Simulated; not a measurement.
What uniaxial strain ε_yy = +0.33 % does to GaSe

Start from GaSe (space group R3m, No. 160; a cell from a computed database, its experimental status unchecked; layered, stacked along the Cartesian z axis).

```
CELL_PARAMETERS angstrom
      1.88599     1.08888     7.93155
     -1.88599     1.08888     7.93155
      0.00000    -2.17775     7.93155
ATOMIC_POSITIONS crystal
  Ga 0.05153 0.05153 0.05153
  Ga 0.94884 0.94884 0.94884
  Se 0.76761 0.76761 0.76761
  Se 0.56600 0.56600 0.56600
```

Cartesian axes are those of the cell as printed.

Perturbation: the cell is stretched by 0.33 % along y with no lateral relaxation; the atoms relax in the strained cell.

Computed with PBE-D3(BJ), scalar-relativistic without spin-orbit coupling, earlier PAW set. k-mesh 10×10×10 (Γ-centred); smearing 0.05 eV (Fermi–Dirac).

```csv
quantity,base,changed,shift
volume per atom,24.43 Å³,24.51 Å³,+0.08 Å³
space group,R3m (No. 160),Cm (No. 8),–
shortest interatomic distance,2.444 Å,2.444 Å,+0.0005 Å
energy relative to the base (free energy F),0 meV/atom,+0.1 meV/atom,+0.1 meV/atom
band gap,0.81 eV,0.77 eV,-0.033 eV
gap character,–,direct at A,–
electron mass,"0.092 mₑ along k, 0.12 mₑ across (at T)","0.090 mₑ along k, 0.12 mₑ across (at T)",–
hole mass,"0.078 mₑ along k, 1.4 mₑ across (at T)","0.077 mₑ along k, 1.3 mₑ across (at T)",–
"valley order (the lowest conduction-band minima on the path, energy above the VBM, named in the base's zone)","T (1/2, 1/2, 1/2) 0.81 eV; F (1/2, 0, 1/2) 1.02 eV; L (0, 0, 1/2) 1.12 eV","T (1/2, 1/2, 1/2) 0.77 eV; F (1/2, 0, 1/2) 1.00 eV; F (1/2, 1/2, 0) 1.02 eV; L (0, 1/2, 0) 1.11 eV; L (0, 0, 1/2) 1.13 eV",–
"stress (xx, yy, zz, yz, xz, xy; compression positive)",–,"(-0.05, -0.29, -0.02, 0.01, 0.00, 0.00) GPa",–
```

Final structure:

```
GaSe
1.0
    1.88599     1.09247     7.93155
   -1.88599     1.09247     7.93155
    0.00000    -2.18494     7.93155
Ga Se
2 2
Cartesian
  0.00000  -0.00120   1.22649
  0.00000  -0.00050  22.57698
  0.00000   0.00043  18.26208
  0.00000   0.00128  13.47088
```

Masses are band curvatures over ±0.01 Å⁻¹ around the edge. Along k means along the line from Γ to the band edge. Stability against distortions was not tested. k-point labels follow each cell's own Brillouin zone.
